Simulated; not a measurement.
Li2S (Fm-3m), PBEsol, rigid bands: band gap 3.20 eV, N_c = 2.00e19 cm⁻³ and N_v = 1.78e20 cm⁻³ at 300 K, conductivity masses of 0.399 mₑ (electrons) and 1.12 mₑ (holes). Take k_BT = 0.02585 eV.

Problem. A film of it is 8 nm thick. Estimate the confinement energies in an infinite well.

Solution. ħ²π²/(2m t²) = 0.376 eV·nm²/(m/mₑ × t²) gives 14.7 meV for electrons and 5.25 meV for holes, so the gap would widen to about 3.22 eV. Finite barriers and nonparabolic bands lower this, and with several valleys or bands the heaviest mass along the normal sets the lowest level, not this average.

Problem. What thermal injection velocity √(2k_BT/πm) limits a ballistic channel?

Solution. 8.52e6 cm/s for electrons and 5.08e6 cm/s for holes, a ratio of √(m_h/m_e) = 1.68, for dilute carriers.

Problem. Find the intrinsic carrier density and the intrinsic Fermi level.

Solution. n_i = √(N_c N_v) exp(−E_g/2k_BT) = 5.97e19 × exp(−61.89) = 7.9e-8 cm⁻³. The level lies (k_BT/2) ln(N_v/N_c) = 28 meV from mid-gap (positive towards the conduction band). Each 0.1 eV added to the gap lowers n_i by a factor of 6.9.

Rigid, parabolic bands with the computed gap; masses take one relaxation time for all states. Spin-orbit coupling is left out; where it splits the top of the valence band, N_v and the p-type Seebeck coefficient come out somewhat high without it.

Formula and space group known from diffraction (Crystallography Open Database), not checked to be the room-temperature form: Li2S (Fm-3m).
